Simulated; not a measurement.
A 216-atom cell of P on the Si site + As on the Si site in silicon, charge +2, off equilibrium (a step of a relaxation). Calculation: PBE, PAW (plane waves to 420 eV). Γ-point k-points, no spin polarisation. The relaxation began from the geometry relaxed at the charge before, with small random moves.

```
216
Lattice="16.410 0.000 0.000 0.000 16.410 0.000 0.000 0.000 16.410" Properties=species:S:1:pos:R:3 pbc="T T T"
P     -0.091    -0.115    -0.096
Si    -0.007     2.815     2.831
As     1.383     1.373     1.413
Si     1.396     4.125     4.128
Si     2.784    -0.030     2.828
Si     2.824     2.782    -0.032
Si     4.127     1.393     4.132
Si     4.130     4.132     1.393
Si     0.005     0.005     5.482
Si    -0.005     2.734     8.208
Si     1.369     1.365     6.848
Si     1.365     4.099     9.572
Si     2.733    -0.003     8.211
Si     2.744     2.739     5.495
Si     4.107     1.365     9.573
Si     4.111     4.109     6.856
Si    -0.002    -0.008    10.935
Si     0.008     2.714    13.683
Si     1.369     1.369    12.294
Si     1.364     4.104    15.052
Si     2.709     0.015    13.687
Si     2.739     2.742    10.941
Si     4.102     1.360    15.046
Si     4.103     4.105    12.303
Si     0.004     5.483     0.005
Si     0.000     8.212     2.740
Si     1.372     6.842     1.367
Si     1.369     9.570     4.108
Si     2.745     5.491     2.747
Si     2.734     8.204     0.004
Si     4.109     6.847     4.108
Si     4.105     9.579     1.370
Si    -0.006     5.481     5.481
Si    -0.004     8.212     8.209
Si     1.372     6.842     6.842
Si     1.363     9.575     9.572
Si     2.735     5.471     8.216
Si     2.734     8.214     5.481
Si     4.105     6.847     9.580
Si     4.104     9.583     6.844
Si    -0.001     5.458    10.954
Si     0.003     8.205    13.669
Si     1.361     6.833    12.313
Si     1.370     9.568    15.045
Si     2.741     5.471    13.673
Si     2.732     8.202    10.947
Si     4.108     6.840    15.046
Si     4.102     9.575    12.305
Si    -0.007    10.929    -0.003
Si     0.013    13.692     2.715
Si     1.363    12.293     1.363
Si     1.358    15.050     4.103
Si     2.742    10.935     2.740
Si     2.718    13.690     0.014
Si     4.104    12.303     4.106
Si     4.102    15.051     1.361
Si     0.001    10.953     5.464
Si     0.000    13.678     8.208
Si     1.369    12.307     6.832
Si     1.368    15.041     9.565
Si     2.730    10.941     8.204
Si     2.738    13.681     5.465
Si     4.106    12.309     9.571
Si     4.106    15.044     6.843
Si    -0.002    10.930    10.933
Si    -0.027    13.650    13.649
Si     1.362    12.296    12.297
Si     1.352    14.985    15.018
Si     2.732    10.938    13.671
Si     2.736    13.675    10.939
Si     4.093    12.321    15.042
Si     4.088    15.037    12.316
Si     5.476    -0.003     0.004
Si     5.496     2.741     2.742
Si     6.847     1.370     1.365
Si     6.849     4.112     4.106
Si     8.207     0.004     2.741
Si     8.206     2.737     0.005
Si     9.578     1.365     4.103
Si     9.578     4.100     1.367
Si     5.486    -0.001     5.479
Si     5.473     2.738     8.217
Si     6.845     1.371     6.841
Si     6.838     4.102     9.581
Si     8.206     0.004     8.207
Si     8.209     2.733     5.473
Si     9.575     1.369     9.569
Si     9.573     4.103     6.842
Si     5.465     0.003    10.949
Si     5.472     2.741    13.675
Si     6.830     1.369    12.309
Si     6.838     4.101    15.041
Si     8.209    -0.001    13.672
Si     8.210     2.731    10.946
Si     9.572     1.364    15.037
Si     9.572     4.101    12.305
Si     5.479     5.487    -0.001
Si     5.472     8.209     2.734
Si     6.847     6.851     1.370
Si     6.845     9.574     4.103
Si     8.207     5.475     2.739
Si     8.206     8.205    -0.004
Si     9.575     6.841     4.109
Si     9.574     9.575     1.363
Si     5.469     5.476     5.476
Si     5.470     8.212     8.204
Si     6.837     6.838     6.843
Si     6.842     9.571     9.576
Si     8.202     5.468     8.207
Si     8.202     8.205     5.472
Si     9.578     6.839     9.575
Si     9.575     9.571     6.843
Si     5.469     5.470    10.947
Si     5.465     8.204    13.672
Si     6.834     6.840    12.314
Si     6.830     9.575    15.039
Si     8.200     5.467    13.678
Si     8.207     8.208    10.938
Si     9.572     6.827    15.043
Si     9.567     9.570    12.303
Si     5.457    10.954     0.000
Si     5.472    13.675     2.738
Si     6.836    12.314     1.363
Si     6.836    15.049     4.107
Si     8.210    10.946     2.738
Si     8.206    13.670    -0.003
Si     9.573    12.314     4.105
Si     9.571    15.046     1.370
Si     5.475    10.945     5.469
Si     5.467    13.680     8.209
Si     6.843    12.308     6.841
Si     6.827    15.045     9.579
Si     8.206    10.940     8.200
Si     8.207    13.677     5.474
Si     9.573    12.305     9.567
Si     9.579    15.047     6.830
Si     5.467    10.944    10.943
Si     5.468    13.673    13.673
Si     6.832    12.301    12.308
Si     6.838    15.036    15.039
Si     8.198    10.942    13.672
Si     8.194    13.672    10.937
Si     9.560    12.303    15.041
Si     9.568    15.045    12.300
Si    10.935     0.001    -0.004
Si    10.932     2.738     2.737
Si    12.291     1.367     1.367
Si    12.312     4.099     4.105
Si    13.690     0.011     2.719
Si    13.684     2.715     0.008
Si    15.047     1.360     4.102
Si    15.047     4.104     1.366
Si    10.951    -0.004     5.463
Si    10.946     2.730     8.210
Si    12.314     1.370     6.835
Si    12.314     4.102     9.577
Si    13.678    -0.001     8.201
Si    13.673     2.742     5.471
Si    15.036     1.369     9.573
Si    15.048     4.103     6.835
Si    10.930    -0.007    10.938
Si    10.944     2.728    13.678
Si    12.294     1.366    12.294
Si    12.325     4.088    15.035
Si    13.656    -0.033    13.650
Si    13.680     2.732    10.942
Si    14.997     1.356    14.992
Si    15.037     4.093    12.320
Si    10.946     5.459     0.005
Si    10.944     8.207     2.729
Si    12.310     6.829     1.367
Si    12.311     9.570     4.105
Si    13.679     5.463     2.740
Si    13.678     8.203     0.003
Si    15.043     6.837     4.108
Si    15.044     9.573     1.370
Si    10.948     5.473     5.473
Si    10.936     8.204     8.201
Si    12.306     6.837     6.836
Si    12.308     9.575     9.572
Si    13.676     5.468     8.211
Si    13.676     8.201     5.466
Si    15.046     6.834     9.571
Si    15.042     9.576     6.837
Si    10.938     5.467    10.935
Si    10.939     8.201    13.678
Si    12.305     6.831    12.302
Si    12.299     9.568    15.044
Si    13.673     5.467    13.681
Si    13.676     8.204    10.937
Si    15.036     6.840    15.039
Si    15.038     9.562    12.306
Si    10.931    10.937    -0.008
Si    10.936    13.672     2.730
Si    12.302    12.295     1.371
Si    12.324    15.041     4.093
Si    13.674    10.935     2.731
Si    13.652    13.651    -0.037
Si    15.039    12.318     4.084
Si    15.025    15.033     1.355
Si    10.940    10.938     5.462
Si    10.934    13.678     8.199
Si    12.305    12.301     6.833
Si    12.300    15.046     9.567
Si    13.677    10.933     8.199
Si    13.678    13.673     5.464
Si    15.044    12.300     9.570
Si    15.040    15.041     6.845
Si    10.941    10.939    10.937
Si    10.930    13.668    13.665
Si    12.297    12.301    12.302
Si    12.281    15.035    15.036
Si    13.668    10.930    13.668
Si    13.661    13.665    10.929
Si    15.038    12.286    15.038
Si    15.035    15.035    12.281
```

Problem. Which atoms (counted from 1) feel the largest forces, and how much energy is released by the end of this relaxation?

Solution. 
```tsv
atom	Fx	Fy	Fz	size (eV/Å)
P1	0.35	0.68	0.32	0.83
Si2	-0.52	-0.30	-0.48	0.77
Si4	0.41	0.19	0.22	0.50
Si6	-0.46	0.06	0.01	0.47
As3	-0.13	-0.08	-0.43	0.46
Si5	0.14	-0.18	-0.39	0.45
```
Relaxation lowers the energy by 0.19 eV.
